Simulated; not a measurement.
Starting structure for the (100) surface of fcc Rh, one row in 2 of the top plane missing (bottom of the slab: a bare face, its two planes held).

```xyz
11
Lattice="2.7082 0.0000 0.0000 0.0000 5.4164 0.0000 0.0000 0.0000 26.0000" Properties=species:S:1:pos:R:3 pbc="T T T"
Rh     1.3541     1.3541     8.2125
Rh     1.3541     4.0623     8.2125
Rh     0.0000     2.7082    10.1275
Rh     0.0000     0.0000    10.1275
Rh     1.3541     4.0623    12.0425
Rh     1.3541     1.3541    12.0425
Rh     0.0000     0.0000    13.9575
Rh     0.0000     2.7082    13.9575
Rh     1.3541     1.3541    15.8725
Rh     1.3541     4.0623    15.8725
Rh     0.0000     0.0000    17.7875
```

These are PBE (plane waves to 420 eV, PAW) values and carry that method's errors.

Set-up: 11 atoms, 9.6 Å thick at the start (thin: gaps and levels are the slab's own); mesh 14x7x1; 0.1 eV smearing; dipole correction on; 4 atoms held, the rest relaxed; held to the start's symmetry, so lower structures may exist; no spin, no spin-orbit, no U. Held atoms (counted from 1): 1, 2, 3, 4.

Problem. Which atoms move most when this structure relaxes, how far, and what energy is gained?

Solution. the energy falls by 0.19 eV. It is one candidate, not shown to be the stable structure of the face. Moves over a fifth of the largest (Å, atoms counted from 1):

```json
[
 {"atom": "Rh11", "Δx": "0.00", "Δy": "0.00", "Δz": "-0.24"}
]
```

Path of the relaxation:

```csv
step,E − E_final (eV),largest force component (eV/Å)
1,0.192,1.487
2,0.014,0.330
3,0.002,0.078
4,0.000,0.021
6,0.000,0.005
```
